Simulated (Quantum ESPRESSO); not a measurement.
Input and output of a zone-centre phonon calculation for TaC (Fm-3m, 2 atoms in the cell) (Quantum ESPRESSO).

Method of the run: PBEsol, PseudoDojo standard norm-conserving (PBESOL) pseudopotentials (plane waves; Quantum ESPRESSO).

```
CELL_PARAMETERS angstrom
     -2.24574     0.00000     2.24574
      0.00000     2.24574     2.24574
     -2.24574     2.24574     0.00000
ATOMIC_POSITIONS crystal
  Ta 0.00000 0.00000 0.00000
  C  0.50000 0.50000 0.50000
```

Reference input (self-consistent single point, DFT, PBEsol, plane waves, PseudoDojo standard norm-conserving (PBESOL) pseudopotentials): ecutwfc = 85 Ry; occupations = smearing; smearing = cold; degauss = 0.0099958 Ry; potentials = {Ta: Ta.upf, C: C.upf}; K_POINTS = automatic 9 9 9 0 0 0; conv_thr = 1e-11 Ry. This run's input differs from it in these lines:

```diff
@@ -19,3 +19,3 @@
 &electrons
- conv_thr = 1.0e-11,
+ conv_thr = 7.3e-06,
 /
```

Step 2 (ph.x):

```fortran
phonons at the zone centre
&inputph
 prefix = 'run',
 outdir = './out',
 tr2_ph = 1.0d-14,
 fildyn = 'dyn.G',
/
0.0 0.0 0.0
```

Step 3 (dynmat.x):

```fortran
&input
 fildyn = 'dyn.G',
 asr = 'simple',
/
```

Output (repeated stretches shortened):

Output of step 1:

```
     Self-consistent Calculation

     iteration #  1     ecut=    85.00 Ry     beta= 0.70

     total energy              =    -142.00023518 Ry
     estimated scf accuracy    <       0.53656815 Ry

     iteration #  2     ecut=    85.00 Ry     beta= 0.70
     Minimization algorithm failed to find Fermi energy: reverting to bisection
     Possible cause: smearing is larger than the electronic band-gap.

     total energy              =    -142.11553036 Ry
     estimated scf accuracy    <       0.87140494 Ry

     iteration #  3     ecut=    85.00 Ry     beta= 0.70

     total energy              =    -142.27003828 Ry
     estimated scf accuracy    <       0.00330539 Ry

   [... 2 blocks of this kind left out ...]

     iteration #  6     ecut=    85.00 Ry     beta= 0.70

     total energy              =    -142.27131753 Ry
     estimated scf accuracy    <       0.00011265 Ry

     iteration #  7     ecut=    85.00 Ry     beta= 0.70
     End of self-consistent calculation

     the Fermi energy is    19.1732 ev

!    total energy              =    -142.27132858 Ry
     estimated scf accuracy    <       0.00000596 Ry
     smearing contrib. (-TS)   =      -0.00032213 Ry
     internal energy E=F+TS    =    -142.27100645 Ry

     convergence has been achieved in   7 iterations

     Forces acting on atoms (cartesian axes, Ry/au):

     atom    1 type  1   force =    -0.00000000   -0.00000000    0.00000000
     atom    2 type  2   force =     0.00000000    0.00000000   -0.00000000

     Total force =     0.000000     Total SCF correction =     0.000000

          total   stress  (Ry/bohr**3)                   (kbar)     P=     -105.99
  -0.00072052  -0.00000000  -0.00000000         -105.99       -0.00       -0.00
  -0.00000000  -0.00072052   0.00000000           -0.00     -105.99        0.00
  -0.00000000   0.00000000  -0.00072052           -0.00        0.00     -105.99

   JOB DONE.
```

Output of step 2:

```
     Reading xml data from directory:

     ./out/run.save/

     G-vector sticks info
     --------------------
     sticks:   dense  smooth     PW     G-vecs:    dense   smooth      PW
     Sum         847     847    253                16361    16361    2733

     Reading collected, re-writing distributed wavefunctions in ./out/

     Number and degeneracy of irreps per q-point
       N         xq(1)         xq(2)         xq(3)   N irreps
       1   0.000000000   0.000000000   0.000000000       2
        3   3

     Calculation of q =    0.0000000   0.0000000   0.0000000

     phonons at the zone centre

     bravais-lattice index     =            2
     lattice parameter (alat)  =       8.4877  a.u.
     unit-cell volume          =     152.8639 (a.u.)^3
   [... lines left out ...]
     Using radial grid of 1432 points,  8 beta functions with:

     ./C.upf
     Pseudo is Norm-conserving + core correction, Zval =  4.0
     Using radial grid of 1248 points,  4 beta functions with:

     Mode symmetry, O_h (m-3m)  point group:

     Atomic displacements:
     There are    2 irreducible representations

     Representation     1      3 modes -  To be done

     Representation     2      3 modes -  To be done

     Alpha used in Ewald sum =   2.8000
     Representation #   1 modes #   1   2   3

     Self-consistent Calculation

      iter #   1   av.it.:   6.3
      thresh= 1.000E-02 alpha_mix =  0.700 |ddv_scf|^2 =  2.214E-07

      iter #   2   av.it.:  12.5
      thresh= 4.705E-05 alpha_mix =  0.700 |ddv_scf|^2 =  8.845E-09

   [... 3 blocks of this kind left out ...]

      iter #   6   av.it.:  12.4
      thresh= 1.739E-08 alpha_mix =  0.700 |ddv_scf|^2 =  4.148E-17
     End of self-consistent calculation

     Convergence has been achieved

     Representation #   2 modes #   4   5   6

     Self-consistent Calculation

      iter #   1   av.it.:   7.9
      thresh= 1.000E-02 alpha_mix =  0.700 |ddv_scf|^2 =  2.050E-06

      iter #   2   av.it.:  12.5
      thresh= 1.432E-04 alpha_mix =  0.700 |ddv_scf|^2 =  1.190E-07

   [... 3 blocks of this kind left out ...]

      iter #   6   av.it.:  11.8
      thresh= 5.419E-08 alpha_mix =  0.700 |ddv_scf|^2 =  3.728E-16

     End of self-consistent calculation

     Convergence has been achieved

     Number of q in the star =    1
     List of q in the star:
          1   0.000000000   0.000000000   0.000000000

     Diagonalizing the dynamical matrix

     q = (    0.000000000   0.000000000   0.000000000 )

 **************************************************************************
   [... lines left out ...]
     freq (    3) =       0.772987 [THz] =      25.784082 [cm-1]
     freq (    4) =      15.496214 [THz] =     516.898044 [cm-1]
     freq (    5) =      15.496214 [THz] =     516.898044 [cm-1]
     freq (    6) =      15.496214 [THz] =     516.898044 [cm-1]
 **************************************************************************

     Mode symmetry, O_h (m-3m)  point group:

     freq (   1-   3) =         25.8  [cm-1]   --> T_1u G_15  G_4- I
     freq (   4-   6) =        516.9  [cm-1]   --> T_1u G_15  G_4- I
   JOB DONE.
```

Output of step 3:

```
     diagonalizing the dynamical matrix ...

 q =      0.00000000     0.00000000     0.00000000
 **************************************************************************
     freq (    1) =      -0.000000 [THz] =      -0.000001 [cm-1]
 ( -0.199496   0.000000     0.673184   0.000000    -0.083818   0.000000   )
 ( -0.199496   0.000000     0.673184   0.000000    -0.083818   0.000000   )
     freq (    2) =       0.000000 [THz] =       0.000002 [cm-1]
 (  0.678381   0.000000     0.197972  -0.000000    -0.024607   0.000000   )
 (  0.678381   0.000000     0.197972  -0.000000    -0.024607   0.000000   )
     freq (    3) =       0.000000 [THz] =       0.000009 [cm-1]
 (  0.000041   0.000000    -0.087355   0.000000    -0.701690   0.000000   )
 (  0.000041   0.000000    -0.087355   0.000000    -0.701690   0.000000   )
     freq (    4) =      15.888823 [THz] =     529.994094 [cm-1]
 ( -0.025778   0.000000    -0.061010   0.000000     0.000000  -0.000000   )
 (  0.388344   0.000000     0.919131  -0.000000     0.000000  -0.000000   )
     freq (    5) =      15.888823
     Polarizability (A^3 units)
     multiply by 1.000000 for Clausius-Mossotti correction
         0.000000    0.000000    0.000000
         0.000000    0.000000    0.000000
         0.000000    0.000000    0.000000

     IR activities are in (D/A)^2/amu units

# mode   [cm-1]    [THz]      IR
    1     -0.00   -0.0000    0.0000
    2      0.00    0.0000    0.0000
    3      0.00    0.0000    0.0000
    4    529.99   15.8888    0.0000
    5    529.99   15.8888    0.0000
    6    529.99   15.8888    0.0000

   JOB DONE.
```

The run converged in 7 iterations. 

Summary of the result:
* **Free energy E − TS**: -1935.7000 eV
* **Fermi level (on the code's own zero)**: 19.17 eV
* **Zone-centre frequencies (cm⁻¹; negative means imaginary)**: 0, 0, 0, 530, 530, 530 with the acoustic sum rule imposed. Before it, ph.x gives 25.8 (three times) and 516.9 (three times), so the optical frequency carries a numerical uncertainty of this size at these settings.

The starting cell comes from a database of computed structures (which also holds hypothetical and non-ambient phases and stackings), without a prior relaxation at this level. Its lattice was rescaled by a random factor within 2.5 % of one. Spin polarisation is off.
